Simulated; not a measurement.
The reference is HfO₂ in the rutile structure (space group P4_2/mnm, No. 136; a = 4.830 Å, c = 3.210 Å; a cell from a computed database, its experimental status unchecked).

The change: a hydrostatic pressure of 7.5 GPa.

Levels (PAW): PBEsol (420 eV, no spin-orbit coupling); PBEsol+SOC (420 eV, with spin-orbit coupling).

The geometry is relaxed with PBEsol.

| Quantity | Value |
|---|---|
| PBEsol lowest conduction level above the VBM at special points | Γ 4.00 eV; R 4.22 eV; M 4.27 eV; X 4.71 eV |
| PBEsol valence-band top at Γ | 0.00, -0.36, -0.36 eV |
| PBEsol electron mass | 0.60 mₑ along c, 0.77 mₑ across (at Γ) |
| PBEsol width of the top valence band | 1.31 eV |

With PBEsol+SOC at the same geometry, the lowest conduction level above the VBM at special points changes from Γ 4.00 eV; R 4.22 eV; M 4.27 eV; X 4.71 eV to Γ 3.99 eV; R 4.18 eV; M 4.26 eV; X 4.71 eV; the valence-band top at Γ (three highest Kramers pairs, from the VBM) changes from 0.00, -0.36, -0.36 eV to 0.00, -0.32, -0.38 eV; the electron mass changes from 0.60 mₑ along c, 0.77 mₑ across (at Γ) to 0.62 mₑ along c, 0.77 mₑ across (at Γ); the width of the top valence band decreases by 0.064 eV to 1.24 eV.

Single points use the geometry relaxed with PBEsol. Differences between runs with and without spin-orbit coupling are approximate. Spin-orbit coupling, missing from the scalar runs, can matter with Hf. The levels and masses belong to the bands next to the band gap. Load acts through the strain it causes; cell and atoms are relaxed under it. Effective masses come from finite differences of ±0.01 Å⁻¹. Whether these cells are dynamically stable was not tested. No other phases were tried under pressure. This is not the structure that HfO2 has at room temperature and ambient pressure.
